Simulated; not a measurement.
# Effect of x(Ag) = 0.5, 4 atoms, P-4m2 on CuI

Start from CuI in the zinc blende structure (space group F-43m, No. 216; a = 6.0230 Å).

The other end (x = 1) is AgI in the zinc blende structure (space group F-43m, No. 216): 35.55 Å³/atom, gap 1.82 eV.

It is then changed as follows: Ag replaces 50.0 % of the Cu, ordered in a cell of 4 atoms (starting symmetry P-4m2) and fully relaxed.

All numbers come from r2SCAN, scalar-relativistic without spin-orbit coupling. Γ-centred 8×8×5 mesh, Fermi–Dirac width 0.05 eV, for the changed cell.

The volume per atom goes up by 3.86 Å³ to 31.17 Å³ and the density falls by 0.13 g/cm³ (5.79 g/cm³ → 5.66 g/cm³). The shortest interatomic distance rises by 0.017 Å (2.608 Å → 2.625 Å) and the band gap shrinks by 0.19 eV to 1.48 eV. The gap character (in this cell's own zone, which can be folded) is still direct at Γ and the electron mass becomes 0.19 mₑ (at Γ) (base: 0.18 mₑ (at Γ)). The valence-band top at Γ (three highest levels, from the VBM) becomes 0.00, 0.00, -0.04 eV (base: 0.00, 0.00, 0.00 eV) and the mixing energy is +10 meV/atom. The deviation of the volume from the linear (Vegard-type) interpolation amounts to -0.8 % and the bowing parameter b of this ordering, from Eg = [1−x] Eg[0] + x Eg[1] − b x [1−x], is 1.0 eV. The mean first-shell distances is Cu–I 2.625 Å (end compound 2.608 Å), Ag–I 2.836 Å (end compound 2.848 Å).

Cost of the whole job for the changed cell (relaxation, final SCF and bands): around 8 core-minutes (rough).

Each cell is one ordered arrangement of few atoms, which overstates ordering effects compared with a random alloy. With I present, leaving out spin-orbit coupling can change the band edges. Masses are band curvatures over ±0.01 Å⁻¹ around the edge. No phonon test of stability was made. All final runs are without spin polarisation. Labels are those of the standard path for the cell's own space group.
